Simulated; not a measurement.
Surface energy of the (21-32) surface of hcp Mg in its 1x1 cell, outermost plane spacing 0.32 Å in the ideal cut (one of several cuts of this face), worked from total energies, which count from the potentials' own zero.

These are PBE (plane waves to 420 eV, PAW) values and carry that method's errors.

Slab: 22 atoms, 10.0 Å thick at the start (thin: gaps and levels are the slab's own); k 7x5x1, smearing 0.1 eV, dipole-corrected; all atoms relaxed; symmetry of the start imposed; no spin, no spin-orbit, no U.

```
quantity                                              value
-------------------------------------------  --------------
slab, Mg22                                   -42319.3213 eV
bulk cell, Mg2, on the slab's in-plane mesh   -3847.6050 eV
area of one face                                  47.283 Å²
```

Question: What surface energy follows, as the mean over the slab's two faces?

Answer: the slab holds N = 11 bulk cells, so E(slab) − N·E(bulk) = 4.334 eV. Divided by 2A = 94.57 Å² this is 45.8 meV/Å², and with 1 eV/Å² = 16.02 J/m², γ = 0.73 J/m².
